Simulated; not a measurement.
A computed series for Be: response to strain

Base system: Be in the hcp (Mg type) structure (space group P6_3/mmc, No. 194; a = 2.263 Å, c = 3.566 Å; relaxed with 0.1 eV smearing). Axes: x lies along a and z along c of the hexagonal cell.

Strains are applied to the cell and any free atomic positions relax; under biaxial strain the out-of-plane vector relaxes too.

All numbers come from Kohn–Sham DFT with the PBE functional, run with PAW and 420 eV plane waves, without spin-orbit coupling.

Notes on the quantities. pressure: mean of the normal stresses, compression positive.

```tsv
case	volume per atom	pressure	space group
base	7.91 Å³	0.0 GPa	P6_3/mmc (No. 194)
biaxial strain −1.74 %, plane normal [001], relaxed out of plane	…	…	P6_3/mmc (No. 194)
biaxial strain +0.75 %, plane normal [001], relaxed out of plane	8.02 Å³	-1.7 GPa	P6_3/mmc (No. 194)
isotropic strain −0.57 %	7.77 Å³	2.2 GPa	P6_3/mmc (No. 194)
isotropic strain +3.04 %	8.65 Å³	-9.5 GPa	P6_3/mmc (No. 194)
tensor shear ε_yz = +0.93 %	7.91 Å³	0.0 GPa	C2/m (No. 12)
```

### Question
Complete the table.

### Answer

- biaxial strain −1.74 %, plane normal [001], relaxed out of plane, volume per atom: 7.64 Å³
- biaxial strain −1.74 %, plane normal [001], relaxed out of plane, pressure: 4.3 GPa

Stability against distortions was not tested.
